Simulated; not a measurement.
Starting structure for a constructed model of the (111) surface of fcc Ag, (√3x√3)R30° surface alloy, Sn on one Ag site of the top plane (bottom of the slab: a bare face, its two planes held).

```
CELL_PARAMETERS angstrom
      4.40007     2.54038     0.00000
     -4.40007     2.54038     0.00000
      0.00000     0.00000    28.00000
ATOMIC_POSITIONS crystal
  Ag 0.00000 0.66667 0.28637
  Ag 0.33333 0.33333 0.28637
  Ag 0.66667 0.00000 0.28637
  Ag 0.00000 0.33333 0.37191
  Ag 0.33333 0.00000 0.37191
  Ag 0.66667 0.66667 0.37191
  Ag 0.00000 0.00000 0.45744
  Ag 0.33333 0.66667 0.45744
  Ag 0.66667 0.33333 0.45744
  Ag 0.00000 0.66667 0.54298
  Ag 0.33333 0.33333 0.54298
  Ag 0.66667 0.00000 0.54298
  Ag 0.00000 0.33333 0.62852
  Ag 0.33333 0.00000 0.62852
  Ag 0.66667 0.66667 0.62852
  Sn 0.00000 0.00000 0.71363
  Ag 0.33333 0.66667 0.71363
  Ag 0.66667 0.33333 0.71363
```

These are PBE (plane waves to 420 eV, PAW) values and carry that method's errors.

Model: 18-atom slab, 12.0 Å thick at the start with caps and adatoms (thin: gaps and levels are the slab's own), 9x9x1 mesh, Fermi-Dirac 0.1 eV, dipole correction, 6 atoms held, the rest relaxed; symmetry of the start imposed; no spin, no spin-orbit, no U. Held atoms (counted from 1): 1, 2, 3, 4, 5, 6.

### Question
Which atoms move most when this structure relaxes, how far, and what energy is gained?

### Answer
the energy falls by 0.063 eV. It is one candidate, not shown to be the stable structure of the face. Moves over a fifth of the largest (Å, atoms counted from 1):

| atom | Δx | Δy | Δz |
|---|---|---|---|
| Sn16 | 0.00 | 0.00 | 0.18 |
| Ag17 | 0.00 | 0.00 | 0.06 |
| Ag18 | 0.00 | 0.00 | 0.06 |

Path of the relaxation:

```json
[
 {"step": "1", "E − E_final (eV)": "0.063", "largest force component (eV/Å)": "0.510"},
 {"step": "2", "E − E_final (eV)": "0.006", "largest force component (eV/Å)": "0.094"},
 {"step": "3", "E − E_final (eV)": "0.000", "largest force component (eV/Å)": "0.015"},
 {"step": "4", "E − E_final (eV)": "0.000", "largest force component (eV/Å)": "0.015"}
]
```
